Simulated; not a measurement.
Formation energy of the localised charge states of Si vacancy + B on the C site in 4H silicon carbide (start: the Si(k) site; C(k) 1.90 Å away, along c; 96-site cell, 2×2×2 shifted sampling) against the Fermi level, Si-rich (Δμ(C) = -0.41 eV, Δμ(Si) = 0.00 eV, Δμ(B) = -0.023 eV, bounded by B4C (Cm); only phases computed here count, gases as isolated molecules at 0 K). Computed with PBE, PAW (plane waves to 420 eV).

Charges with a result: 0, −1, −2. Others weren't obtained, and one of them could lie lower, also by skipping a charge.

Cell and caveats: 96-site cell; 2×2×2 shifted k-points; host gap 2.23 eV; charged states image-corrected; corrections reach 1.1 eV, so highly charged states may be off by several tenths; flagged in the runs: a host whose relaxation on this sampling wasn't shown to rest, a strain field that reaches the edge of the cell.

```csv
E_F − E_VBM (eV),q = 0,q = −1,q = −2
0.00,7.87,8.46,10.04
0.28,7.87,8.18,9.48
0.56,7.87,7.90,8.93
0.83,7.87,7.63,8.37
1.11,7.87,7.35,7.81
1.39,7.87,7.07,7.26
1.67,7.87,6.79,6.70
1.95,7.87,6.51,6.14
2.23,7.87,6.24,5.59
```

Crossings of the lowest lines: (0/−1) at 0.59 eV; (−1/−2) at 1.58 eV.
